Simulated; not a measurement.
Consider PbTe in the rock salt structure (space group Fm-3m, No. 225; a = 6.442 Å).

Computed with Kohn–Sham DFT with the PBEsol functional, run with PAW and 420 eV plane waves, scalar-relativistic without spin-orbit coupling.

One change was made to it. Results:

The width of the top valence band goes up by 0.04 eV (2.86 eV → 2.90 eV); the density increases by 0.05 g/cm³ to 8.37 g/cm³; the hole mass (principal values) changes from 0.073, 0.073, 0.38 mₑ to 0.071, 0.071, 0.37 mₑ; the valley order (the lowest conduction-band minima on the path, energy above the VBM, named in the base's zone) changes from L along ⟨111⟩ 0.65 eV; a point along ⟨110⟩, 0.56 Å⁻¹ from Γ 1.25 eV; a point along ⟨100⟩, 0.33 Å⁻¹ from Γ 1.70 eV to L along ⟨111⟩ 0.63 eV; a point along ⟨110⟩, 0.56 Å⁻¹ from Γ 1.24 eV; a point along ⟨100⟩, 0.33 Å⁻¹ from Γ 1.69 eV.

**Question.** Which of these changes matches the shifts?
A. P = 5 GPa
B. P = 3 GPa
C. P = 0.3 GPa
D. P = 0.7 GPa

**Answer.** C, P = 0.3 GPa. For comparison, the valley order in the other runs: P = 3 GPa gives L along ⟨111⟩ 0.51 eV; a point along ⟨110⟩, 0.52 Å⁻¹ from Γ 1.17 eV; a point along ⟨100⟩, 0.30 Å⁻¹ from Γ 1.70 eV; P = 5 GPa gives L along ⟨111⟩ 0.42 eV; a point along ⟨110⟩, 0.52 Å⁻¹ from Γ 1.11 eV; a point along ⟨100⟩, 0.30 Å⁻¹ from Γ 1.64 eV; P = 0.7 GPa gives L along ⟨111⟩ 0.61 eV; a point along ⟨110⟩, 0.56 Å⁻¹ from Γ 1.23 eV; a point along ⟨100⟩, 0.38 Å⁻¹ from Γ 1.74 eV.

Spin-orbit coupling is missing from the scalar runs, and it is large for Pb and Te. The minima along ⟨110⟩ and ⟨100⟩ are the lowest sampled points of a coarse path whose spacing differs between runs, so their jumps in position, and the higher ⟨100⟩ energy at 0.7 GPa, reflect the sampling and not the pressure. Effective masses come from finite differences of ±0.01 Å⁻¹. Each relaxation kept the symmetry of its starting cell; stability was not tested.
